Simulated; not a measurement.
```
CELL_PARAMETERS angstrom
      3.96654     3.96654     4.16475
     -3.96654     3.96654    -4.16475
     -3.96654     3.96654     4.16475
ATOMIC_POSITIONS crystal
  Ti 0.50312 0.46532 0.53468
  Ti 0.49688 0.96220 0.03780
  Ti 0.00000 0.46532 0.03780
  Ti 0.00000 0.96220 0.53468
  Sr 0.00000 0.45664 0.54336
  Ba 0.00000 0.97399 0.02601
  Ba 0.50000 0.47272 0.02728
  Ba 0.50000 0.97272 0.52728
  O  0.24763 0.48420 0.76342
  O  0.25006 0.98995 0.26012
  O  0.74994 0.48982 0.26012
  O  0.75237 0.98895 0.76342
  O  0.24763 0.23658 0.51580
  O  0.25006 0.73988 0.01005
  O  0.75237 0.23658 0.01105
  O  0.74994 0.73988 0.51018
  O  0.51073 0.25103 0.74897
  O  0.48927 0.74029 0.25971
  O  0.00000 0.25103 0.25971
  O  0.00000 0.74029 0.74897
```

Methods: PBE (plane waves to 420 eV, PAW); HSE06 (plane waves to 420 eV, PAW). Geometries and values that name no level are of the first. Scalar-relativistic, without spin–orbit coupling; the runs are not spin-polarised; PBE gaps are too small against experiment. Its k-point mesh 4×4×4, Fermi–Dirac width 0.01 eV. HSE06 ran on meshes of its own (3×3×3); its edges and gaps are taken over the mesh and over extra points off it, mostly where PBE has its edges.

**Question.** Give the composition and order of this alloy cell, and its volume, bond lengths and gap.

**Answer.** A 20-atom cell of (Ba,Sr)TiO3 started in the tetragonal polar perovskite structure, site fractions Ba 0.750, Sr 0.250, short-range order -0.33 in the first shell of the mixed sites (0 is random, a negative value favours unlike neighbours), space group I4mm at the end, an ordered arrangement that its symmetry holds.
| Property | Value |
|---|---|
| volume per atom | 13.11 Å³ |
| Ba–O bonds | 2.861 Å on average, from 2.774 to 2.981 (36) |
| Ba–Ti bonds | 3.494 Å on average, from 3.449 to 3.538 (24) |
| O–Ti bonds | 2.024 Å on average, from 1.817 to 2.349 (24) |
| O–Sr bonds | 2.844 Å on average, from 2.687 to 3.082 (12) |
| PBE gap over the mesh and listed points off it | 1.87 eV |
| HSE06 gap (3×3×3 mesh) | 3.32 eV |
